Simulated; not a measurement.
Start from ZrSe₂ in the CdI2 type structure (space group P-3m1, No. 164; layered, stacked along the Cartesian z axis; relaxed with 0.1 eV smearing).

```yaml
crystal:
  lattice:
    - [3.65982, 0.00000, 0.00000]
    - [-1.82991, 3.16950, 0.00000]
    - [0.00000, 0.00000, 5.84124]
  atoms:
    - { symbol: Zr, position: [0.00000, 0.00000, 0.00000] }
    - { symbol: Se, position: [0.33333, 0.66667, 0.27535] }
    - { symbol: Se, position: [0.66667, 0.33333, 0.72465] }
```

Cartesian axes are those of the cell as printed.

The values are results of PBEsol-D3(BJ)/PAW, no SOC, not measurements.

It is then changed as follows: uniaxial strain ε_xx = +1.00 %, all other strain components held at zero, atoms relaxed at fixed cell.

Q: Predict the stress tensor and what it implies for the stiffness.

A: Stress of the strained cell less that of the base (GPa, compression positive):
```
   -1.1     0.0     0.0
    0.0    -0.2     0.1
    0.0     0.1    -0.1
```

Then −Δσ_ii/ε with ε = 0.0100 gives relaxed-ion elastic constants: C11 ≈ 112 GPa.

No phonon test of stability was made. The final runs are not spin-polarised.
